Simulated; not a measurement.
The parent structure is MgO in the rock salt structure (space group Fm-3m, No. 225).

```
MgO
1.0
    0.00000     2.10744     2.10744
    2.10744     0.00000     2.10744
    2.10744     2.10744     0.00000
O Mg
1 1
Cartesian
  0.00000   0.00000   0.00000
  2.10744   2.10744   2.10744
```

Method: plane-wave PAW DFT at the PBEsol level (unnamed code 420 eV), without spin-orbit coupling, earlier PAW set.

Base values:

Gap between the host's bands: 4.62 eV
Gap character: direct at Γ

One thing is altered: electron doping at 2.0×10^22 cm⁻³ (0.374 per cell), with a uniform compensating background at fixed cell and a 300 K Fermi–Dirac width.

Task: Estimate the effect on the gap between the host's bands.

Result: The gap between the host's bands shrinks by 0.34 eV (4.62 eV → 4.28 eV).

Task: How does this affect the Fermi level from band edge?

Result: The Fermi level relative to the doped band's edge (positive inside the band; to 0.05 eV) amounts to +3.35 eV.

Task: What happens to the gap character?

Result: The gap character stays direct at Γ.

Charged cell with a jellium background: band edges are those of the host's band count, energies are not comparable with the neutral cell, and many-body gap narrowing is missing. Gaps are Kohn–Sham eigenvalue differences; semilocal functionals usually give less than the measured gap. Whether these cells are dynamically stable was not tested.
